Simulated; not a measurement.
**A worked fit of the energy against the cutoff, with one run withheld: GaN (R3m, 2 atoms in the cell)**

```
GaN
1.0
    0.00000     2.24870     2.24870
    2.24870     0.00000     2.24870
    2.24870     2.24870     0.00000
Ga N
1 1
Cartesian
  0.02887   0.02887   0.02887
  1.12435   1.12435   1.12435
```

Method of the run: PBE (plane waves, PAW).

Base settings: basis.ecutwfc = 420 eV; kpoints.mp_grid.grid = 9 9 9; hamiltonian.xc = pbe; hamiltonian.pseudopotentials = {kind: paw} (the program's default PAW files); scf.occupations.method = fermi_dirac; scf.occupations.width = 0.02 eV.

The last step of the ladder, which sets the zero, is basis.ecutwfc = 1010 eV.

The starting cell has typed, rounded lattice constants, without a prior relaxation at this level. Its lattice was rescaled by up to half a per cent. One atom was moved a little off its site on purpose.

An empirical form for the window shown: the miss falls exponentially with the largest wave vector, which goes as √cutoff: ln(ΔF) = a + b·√cutoff.

| basis.ecutwfc | √cutoff (√eV) | F less the last step's (meV/atom) | ln of it |
|---|---|---|---|
| 250 eV | 15.811 | 1147.54 | 7.045 |
| 295 eV | 17.176 | 217.07 | 5.380 |
| 335 eV | 18.303 | 57.87 | 4.058 |
| 380 eV | 19.494 | ? | ? |
| 420 eV | 20.494 | 4.04 | 1.396 |

Task: Fit the line to the 4 rows given and predict the withheld one.

Result: Means: x̄ = 17.946, ȳ = 4.4698. Σ(x − x̄)(y − ȳ) = -14.18 and Σ(x − x̄)² = 11.77, so b = -1.204 and a = ȳ − b·x̄ = 26.077; ΔF halves for each 0.58 in √cutoff. The largest residual of the fitted rows is 0.018. At x = 19.494 the line gives 2.606, that is 13.5 meV/atom. The run gave 14.58 meV/atom, a miss of 1.08 meV/atom (7 %). The table is a window of a longer ladder. The rows were chosen because the form fits them, the withheld one included, so this shows the method and is no test of the form.

Left out of this page: 11 runs of the series outside the window shown, repeating another row's setting, or not comparable.

Keys are those of the program.
